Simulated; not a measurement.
**Parameter sweep on a (110) slab of VN (cut from a parent of space group no. 225; 16 atoms in the cell)**

```
CELL_PARAMETERS angstrom
      4.12493     0.00000     0.00000
      0.00000     5.83353     0.00000
      0.00000     0.00000    20.37510
ATOMIC_POSITIONS crystal
  V  0.00374 0.62075 0.46341
  V  0.49979 0.37667 0.39343
  V  0.49772 0.87240 0.39200
  V  0.00730 0.12128 0.46436
  V  0.00612 0.13074 0.60645
  V  0.49889 0.87621 0.53612
  V  0.49950 0.37791 0.53421
  V  0.00776 0.62442 0.60791
  N  0.99689 0.87797 0.39368
  N  0.49923 0.12534 0.46541
  N  0.50159 0.62760 0.46370
  N  0.99900 0.37088 0.39170
  N  0.00585 0.37790 0.53596
  N  0.49408 0.62463 0.60825
  N  0.49853 0.12434 0.60718
  N  0.98401 0.87096 0.53624
```

Base run A: PBE, PAW files, self-consistent single point.

Its settings: kpoints.mp_grid.grid = 4 3 1; hamiltonian.xc = pbe; hamiltonian.pseudopotentials = {kind: paw} (the program's default PAW files); scf.occupations.method = methfessel_paxton; scf.occupations.width = 0.01 Ry; efield.axis = 3; efield.dipole_correction = true.

The starting cell comes from a database of computed structures (which also holds hypothetical and non-ambient phases and stackings), without a prior relaxation at this level. The slab is cut from that crystal, and its faces are unrelaxed. Its atoms were displaced at random. Spin polarisation is off, so a magnetic state, if there is one, cannot be reached. In the base run, forces exceed 1 eV/Å. Without a gap this mesh is coarse (it stands for a supercell whose shortest in-plane vector is 16 Å).

Runs:
- B: hamiltonian.xc: pbe → lda [LDA (PW92)]
- C: hamiltonian.xc: pbe → pbesol [PBEsol]
- D: hamiltonian.xc: pbe → rpbe [RPBE]
- E: hamiltonian.xc: pbe → revpbe [revPBE]
- F: hamiltonian.xc: pbe → blyp [BLYP]
- G: hamiltonian.xc: pbe → r2scan [r2SCAN]

Q: What does run E change against A?

A: The largest force goes from 3.759 to 3.602 eV/Å.

Q: What does run G change against A?

A: The largest force goes from 3.759 to 3.859 eV/Å.

Q: What does run D change against A?

A: The largest force goes from 3.759 to 3.534 eV/Å.

```tsv
run	largest force (eV/Å)
A	3.759
B	4.504
C	4.223
D	3.534
E	3.602
F	3.128
G	3.859
```

Keys are those of the program.
